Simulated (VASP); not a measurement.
## GaAs: stress against strain

GaAs (zinc blende, F-43m, 22.629 Å³/atom and stress up to 0.19 GPa in the relaxed cell, cube axes along x, y and z) under an equal strain ε along x and y, with z held. PBEsol in VASP (plane waves, PAW), 480 eV, 10×10×10 Γ-centred mesh, Gaussian smearing 0.05 eV; ions are relaxed, or left where forces stay under 0.02 eV/Å, within the symmetry of each cell. Stress is positive for a compressed cell.

Here s stands for strain and y for stress xx.

```
strain (%)  stress xx (GPa)
----------  ---------------
-3.00                     ?
-1.50                  2.79
-1.00                  1.88
-0.50                  1.02
0.00                   0.19
0.50                  -0.59
1.00                  -1.34
1.50                  -2.05
```

Taking a straight line for y over the 7 complete rows: Means: s 0, y 0.271. About the means, the sum of products is -11.285 and the sum of squares of s is 7.0000; the slope is their ratio. Least squares gives y = 0.271 - 1.6121·s. Residuals (row less fit): 0.101, -0.003, -0.057, -0.081, -0.055, 0.001, 0.097; standard error 0.081 (degrees of freedom: 5). The slope gives the elastic constants C11 + C12 = 161 ± 3 GPa (± standard error of the fit, which holds the terms cut off).

Question: Estimate the missing y (s = -3.00); what did the run itself give?

Answer: y = 0.271 - 1.6121 × (-3.0) = 5.107 GPa. The calculation gives 5.77 GPa, 0.663 GPa above the prediction (8.5 % of the range of y in the table). The row lies outside the fitted rows, so this is an extrapolation. From the scatter of the fitted rows alone, a prediction at this place has a standard error of 0.126 GPa, so the miss is 5.3 times that.

A polynomial of degree 2 through the 12 other runs of the series gives 5.75 there, so most of the miss is curvature that the fit leaves out. Rows are the converged runs of the series near zero and its far end, less any whose ions stayed unrelaxed beside relaxed ones; series whose fitted rows scatter by over a few per cent of the range, as at a crossing or softening among them, aren't shown in this form. Most that stay on the fit to the last digits aren't either.
